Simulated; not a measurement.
Defect migration in cubic BaSnO3: interstitial H, charge state +1. The step: H turns about the O it is bonded to, without passing to another O, so this is not the whole barrier to long-range diffusion; the atom moves 1.38 Å along (0.23, 0.00, 0.24) of the unit cell; the moving atom starts with neighbours O at 0.99, O at 2.07, O at 2.11 Å and ends with O at 0.98, 2 O at 2.11 Å. DFT values are from the program (plane-wave PAW, 420 eV unless said) in a cell of 60 host sites, spin-restricted, static, with no finite-size correction. The two ends are equivalent in the cubic crystal but not in this 2×2×3 cell, where the reverse PBE barrier is 0.19 eV. The charge state is imposed; whether it is stable for some Fermi level was not computed. Sites that were not tried may lie lower. For the PBE band: the saddle point's order was not checked, and it lies on a symmetry element of the cell, where a band can be held.

```
Level                                                                    Forward barrier (eV)  Cost of the band or of the saddle's single point
-----------------------------------------------------------------------  --------------------  ------------------------------------------------
CHGNet universal potential (has no charge state), its own band                           0.17                                                 -
PBE, one k-point at (0.250, 0.250, 0.250), band relaxed                                  0.22                           roughly 30 core-minutes
PBE, a 2×2×2 k-point mesh shifted by half a step, same geometries                        0.22                            roughly 3 core-minutes
r2SCAN at 500 eV, one k-point at (0.250, 0.250, 0.250), same geometries                  0.21                           roughly 90 core-seconds
```

The program is a quantum-chemistry and plane-wave code.
